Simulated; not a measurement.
A 96-atom cell of Cr on the Al site in wurtzite AlN, charge −1, off equilibrium (a step of a relaxation). All values below come from PBE, PAW (plane waves to 420 eV). 2×2×2 shifted k-points, spin-polarised from a moment of 4 μB. The relaxation began from the geometry relaxed at the charge before, with small random moves. Other starts of this defect can end lower.

```
96
Lattice="9.391 0.000 0.000 0.000 10.844 0.000 0.000 0.000 10.036" Properties=species:S:1:pos:R:3 pbc="T T T"
Cr     0.021     1.783     4.967
Al    -0.013     3.637     2.528
Al     1.556     0.866     2.509
Al     1.591     4.562     5.019
N     -0.020     1.834     1.929
N     -0.036     3.716     4.436
N      1.647     0.797     4.402
N      1.570     4.516     1.899
Al     0.009     1.809    10.034
Al    -0.034     3.644     7.502
Al     1.579     0.858     7.511
Al     1.562     4.522    10.024
N      0.041     1.813     6.907
N      0.003     3.615     9.429
N      1.563     0.901     9.436
N      1.560     4.491     6.907
Al     0.001     7.224     5.006
Al     0.007     9.032     2.495
Al     1.564     6.330     2.501
Al     1.564     9.886     5.041
N      0.000     7.222     1.899
N     -0.028     9.039     4.405
N      1.568     6.332     4.407
N      1.566     9.927     1.888
Al    -0.002     7.225    10.021
Al     0.002     9.030     7.511
Al     1.569     6.324     7.519
Al     1.568     9.928    10.017
N      0.003     7.229     6.923
N      0.000     9.032     9.423
N      1.565     6.326     9.436
N      1.560     9.895     6.933
Al     3.129     1.797     4.980
Al     3.131     3.612     2.497
Al     4.702     0.903     2.493
Al     4.686     4.518     5.009
N      3.135     1.800     1.902
N      3.129     3.640     4.426
N      4.704     0.905     4.407
N      4.694     4.511     1.901
Al     3.133     1.811    10.023
Al     3.131     3.609     7.520
Al     4.704     0.896     7.516
Al     4.698     4.514    10.024
N      3.124     1.783     6.949
N      3.132     3.607     9.430
N      4.702     0.898     9.427
N      4.691     4.510     6.922
Al     3.135     7.220     5.012
Al     3.135     9.027     2.495
Al     4.699     6.319     2.496
Al     4.699     9.935     5.004
N      3.127     7.224     1.903
N      3.150     9.018     4.410
N      4.700     6.317     4.411
N      4.694     9.938     1.899
Al     3.131     7.227    10.030
Al     3.134     9.030     7.521
Al     4.693     6.324     7.513
Al     4.697     9.933    10.028
N      3.135     7.221     6.926
N      3.132     9.033     9.434
N      4.696     6.323     9.425
N      4.695     9.935     6.919
Al     6.295     1.835     5.017
Al     6.254     3.613     2.492
Al     7.790     0.873     2.485
Al     7.816     4.556     4.986
N      6.260     1.804     1.891
N      6.281     3.597     4.420
N      7.766     0.898     4.380
N      7.819     4.518     1.892
Al     6.265     1.806    10.023
Al     6.256     3.611     7.513
Al     7.864     0.915     7.516
Al     7.819     4.515    10.020
N      6.286     1.816     6.895
N      6.260     3.616     9.432
N      7.836     0.901     9.428
N      7.822     4.532     6.893
Al     6.257     7.235     5.007
Al     6.262     9.032     2.494
Al     7.818     6.324     2.503
Al     7.803     9.913     5.014
N      6.253     7.226     1.904
N      6.262     9.038     4.407
N      7.811     6.341     4.417
N      7.823     9.935     1.894
Al     6.258     7.230    10.020
Al     6.261     9.033     7.519
Al     7.828     6.330     7.517
Al     7.834     9.935    10.019
N      6.261     7.229     6.926
N      6.264     9.035     9.424
N      7.826     6.325     9.434
N      7.853     9.914     6.936
```

Q: Which atoms (counted from 1) feel the largest forces, and how much energy is released by the end of this relaxation?

A: 
| atom | Fx | Fy | Fz | size (eV/Å) |
|---|---|---|---|---|
| N71 | -1.30 | -1.65 | -0.45 | 2.15 |
| N13 | -0.26 | -0.07 | 1.85 | 1.87 |
| N6 | 0.85 | 1.25 | -0.93 | 1.77 |
| Al4 | -1.16 | -1.25 | -0.24 | 1.72 |
| Al84 | 0.48 | 1.46 | -0.18 | 1.55 |
Relaxation lowers the energy by 0.73 eV.
